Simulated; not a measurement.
Starting geometry of a relaxation of a model of amorphous Si₂₄O₄₉H₂, as a machine-learned potential (CHGNet) left it. It is a model cell: composition and starting density were chosen by hand, and all elements were melted together.

```yaml
crystal:
  lattice:
    - [10.29022, 0.00000, 0.00000]
    - [0.00000, 10.29022, 0.00000]
    - [0.00000, 0.00000, 10.29022]
  atoms:
    - { symbol: Si, position: [0.39628, 0.13880, 0.98433] }
    - { symbol: Si, position: [0.15949, 0.54720, 0.92840] }
    - { symbol: Si, position: [0.95739, 0.58394, 0.57659] }
    - { symbol: Si, position: [0.65741, 0.09165, 0.05193] }
    - { symbol: Si, position: [0.31369, 0.19848, 0.55821] }
    - { symbol: Si, position: [0.60050, 0.60540, 0.01617] }
    - { symbol: Si, position: [0.08576, 0.35447, 0.70298] }
    - { symbol: Si, position: [0.39562, 0.67808, 0.80885] }
    - { symbol: Si, position: [0.07862, 0.37801, 0.13434] }
    - { symbol: Si, position: [0.68740, 0.66404, 0.45594] }
    - { symbol: Si, position: [0.75872, 0.92819, 0.54553] }
    - { symbol: Si, position: [0.09765, 0.75701, 0.23296] }
    - { symbol: Si, position: [0.27409, 0.89065, 0.64939] }
    - { symbol: Si, position: [0.94241, 0.97259, 0.30849] }
    - { symbol: Si, position: [0.23938, 0.64846, 0.45666] }
    - { symbol: Si, position: [0.92063, 0.97651, 0.99218] }
    - { symbol: Si, position: [0.15741, 0.16556, 0.30824] }
    - { symbol: Si, position: [0.53256, 0.33081, 0.15626] }
    - { symbol: Si, position: [0.29950, 0.93918, 0.15829] }
    - { symbol: Si, position: [0.47067, 0.43539, 0.44886] }
    - { symbol: Si, position: [0.56284, 0.83215, 0.21184] }
    - { symbol: Si, position: [0.11223, 0.17685, 0.91380] }
    - { symbol: Si, position: [0.97103, 0.84140, 0.73598] }
    - { symbol: Si, position: [0.91139, 0.58774, 0.06523] }
    - { symbol: O, position: [0.19953, 0.66151, 0.30374] }
    - { symbol: O, position: [0.05950, 0.25788, 0.03656] }
    - { symbol: O, position: [0.50524, 0.37356, 0.30582] }
    - { symbol: O, position: [0.76101, 0.60915, 0.02145] }
    - { symbol: O, position: [0.91606, 0.85483, 0.88751] }
    - { symbol: O, position: [0.81211, 0.95740, 0.39639] }
    - { symbol: O, position: [0.37970, 0.57830, 0.68677] }
    - { symbol: O, position: [0.10478, 0.60053, 0.52346] }
    - { symbol: O, position: [0.27316, 0.65433, 0.91004] }
    - { symbol: O, position: [0.54021, 0.72403, 0.10013] }
    - { symbol: O, position: [0.04377, 0.85592, 0.34558] }
    - { symbol: O, position: [0.43991, 0.30494, 0.54510] }
    - { symbol: O, position: [0.59255, 0.53717, 0.48363] }
    - { symbol: O, position: [0.40558, 0.25213, 0.09773] }
    - { symbol: O, position: [0.13386, 0.31828, 0.26897] }
    - { symbol: O, position: [0.28158, 0.79077, 0.52102] }
    - { symbol: O, position: [0.01345, 0.10978, 0.34763] }
    - { symbol: O, position: [0.64850, 0.03569, 0.58227] }
    - { symbol: O, position: [0.94072, 0.69166, 0.69171] }
    - { symbol: O, position: [0.65380, 0.22500, 0.14312] }
    - { symbol: O, position: [0.88313, 0.93702, 0.64414] }
    - { symbol: O, position: [0.03318, 0.23124, 0.78709] }
    - { symbol: O, position: [0.96813, 0.69486, 0.16710] }
    - { symbol: O, position: [0.00690, 0.59302, 0.93730] }
    - { symbol: O, position: [0.27424, 0.16275, 0.41125] }
    - { symbol: O, position: [0.93610, 0.44917, 0.14193] }
    - { symbol: O, position: [0.36625, 0.98791, 0.02512] }
    - { symbol: O, position: [0.63312, 0.96216, 0.14600] }
    - { symbol: O, position: [0.27169, 0.18244, 0.89317] }
    - { symbol: O, position: [0.06153, 0.03317, 0.94687] }
    - { symbol: O, position: [0.18700, 0.47434, 0.06777] }
    - { symbol: O, position: [0.96465, 0.43354, 0.63568] }
    - { symbol: O, position: [0.53684, 0.63776, 0.87355] }
    - { symbol: O, position: [0.41644, 0.88517, 0.25579] }
    - { symbol: O, position: [0.79404, 0.07194, 0.97321] }
    - { symbol: O, position: [0.92042, 0.95623, 0.15087] }
    - { symbol: O, position: [0.34250, 0.52829, 0.44517] }
    - { symbol: O, position: [0.31660, 0.04783, 0.62604] }
    - { symbol: O, position: [0.16710, 0.45044, 0.80188] }
    - { symbol: O, position: [0.64342, 0.74481, 0.32173] }
    - { symbol: O, position: [0.21701, 0.06786, 0.20032] }
    - { symbol: O, position: [0.18930, 0.83031, 0.12616] }
    - { symbol: O, position: [0.68720, 0.78555, 0.56027] }
    - { symbol: O, position: [0.83864, 0.60319, 0.46881] }
    - { symbol: O, position: [0.55781, 0.46207, 0.06983] }
    - { symbol: O, position: [0.37915, 0.82772, 0.75376] }
    - { symbol: O, position: [0.54786, 0.11920, 0.93583] }
    - { symbol: O, position: [0.12488, 0.88073, 0.70943] }
    - { symbol: O, position: [0.19577, 0.29204, 0.60903] }
    - { symbol: H, position: [0.67316, 0.12658, 0.57729] }
    - { symbol: H, position: [0.32671, 0.50112, 0.70145] }
```

Computed with PBE, scalar-relativistic without spin-orbit coupling (plane waves to 420 eV, PAW). Sampling: the zone centre alone; Fermi-Dirac width 0.02 eV; no spin polarisation. The cell may change its shape at fixed volume.

Cut-offs for bonds: Si-Si 2.60 Å, Si-O 1.90 Å, Si-H 1.70 Å, O-O 1.58 Å, O-H 1.16 Å, H-H 0.90 Å. Two cations that share two anions don't count as bonded, nor two that share one unless they lie closer than Si-Si 2.38 Å.

**Question.** What does the relaxation do?

**Answer.** The energy falls by 16 meV/atom in 29 steps, and the largest force component goes from 0.22 to 0.022 eV/Å. Self-consistency was reached. Stress components of up to 0.9 GPa stay. Mean coordination at one set of cut-offs (metal atoms count anions alone where O, N, F or Cl are present): Si 4.00 to 4.00, O 2.00 to 2.00, H 1.00 to 1.00.

**Question.** Which 12 atoms move most, and how (Å, apart from the cell's own change and a common shift)?

**Answer.** 
```json
[
 {"atom": "O49", "dx": "-1.05", "dy": "0.33", "dz": "0.51"},
 {"atom": "O65", "dx": "0.30", "dy": "-0.02", "dz": "0.75"},
 {"atom": "O41", "dx": "-0.27", "dy": "0.04", "dz": "-0.60"},
 {"atom": "O73", "dx": "0.35", "dy": "0.27", "dz": "0.45"},
 {"atom": "O36", "dx": "-0.11", "dy": "-0.20", "dz": "-0.49"},
 {"atom": "H74", "dx": "-0.37", "dy": "-0.02", "dz": "-0.37"},
 {"atom": "O48", "dx": "0.13", "dy": "0.45", "dz": "0.16"},
 {"atom": "O50", "dx": "0.04", "dy": "-0.17", "dz": "-0.45"},
 {"atom": "O51", "dx": "-0.09", "dy": "0.07", "dz": "0.42"},
 {"atom": "O26", "dx": "0.40", "dy": "-0.15", "dz": "-0.02"},
 {"atom": "O29", "dx": "-0.20", "dy": "0.22", "dz": "-0.27"},
 {"atom": "Si19", "dx": "0.06", "dy": "-0.01", "dz": "0.40"}
]
```
